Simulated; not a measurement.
**SnO: response to strain and stress**

The parent structure is SnO in the litharge type structure (space group P4/nmm, No. 129).

```xyz
4
Lattice="3.7934 0.0000 0.0000 0.0000 3.7934 0.0000 0.0000 0.0000 4.7643" Properties=species:S:1:pos:R:3 pbc="T T T"
Sn     1.8967     0.0000     1.1462
Sn     0.0000     1.8967     3.6181
O      0.0000     0.0000     0.0000
O      1.8967     1.8967     0.0000
```

Cartesian axes are those of the cell as printed.

Atoms relax in every strained cell; under biaxial strain the out-of-plane vector relaxes, under stress the whole cell.

All numbers come from r2SCAN+rVV10, without spin-orbit coupling.

```csv
case,space group,volume per atom,gap character,pressure
base,P4/nmm (No. 129),17.14 Å³,"indirect, Γ → M (only 0.009 eV)",0.0 GPa
"biaxial strain −0.38 %, plane normal [001]",P4/nmm (No. 129),17.05 Å³,–,0.5 GPa
"biaxial strain +1.21 %, plane normal [001]",P4/nmm (No. 129),17.41 Å³,"indirect, Γ → M",-1.5 GPa
"biaxial strain +1.80 %, plane normal [001]",P4/nmm (No. 129),17.53 Å³,"indirect, M–Γ (87 % along) → M",___
isotropic strain +1.97 %,P4/nmm (No. 129),18.17 Å³,"indirect, M–Γ (87 % along) → M",-2.9 GPa
isotropic strain +5.69 %,P4/nmm (No. 129),20.23 Å³,"indirect, k = (0.111, 0.111, 0) in the run's primitive reciprocal basis → M",___
uniaxial strain ε_yy = +4.26 %,Pmmn (No. 59),17.87 Å³,"indirect, k = (0.111, 0, 0) in the run's primitive reciprocal basis → S",-2.8 GPa
2 GPa uniaxial compression along x,Pmmn (No. 59),17.17 Å³,"indirect, k = (0.111, 0, 0) in the run's primitive reciprocal basis → S",–
5 GPa uniaxial tension along x,___,___,"indirect, k = (0, 0.222, 0) in the run's primitive reciprocal basis → S",–
tensor shear ε_yz = +1.38 %,P2_1/m (No. 11),17.14 Å³,"indirect, Γ → C₂",0.0 GPa
```

What belongs in the blanks?


- biaxial strain +1.80 %, plane normal [001], pressure: -2.2 GPa
- isotropic strain +5.69 %, pressure: -6.6 GPa
- 5 GPa uniaxial tension along x, space group: Pmmn (No. 59)
- 5 GPa uniaxial tension along x, volume per atom: 17.77 Å³

Real SnO is a semiconductor with a clear indirect gap, which this functional all but closes in the unstrained cell. Where the gap is closed or nearly so, this mesh is rough, and anisotropic stresses can be uncertain by several tenths of a GPa. Relaxations keep the symmetry that start and load share; stability was not tested. So far from ambient conditions the real material may have changed phase. Labels are those of the standard path for the cell's own space group.
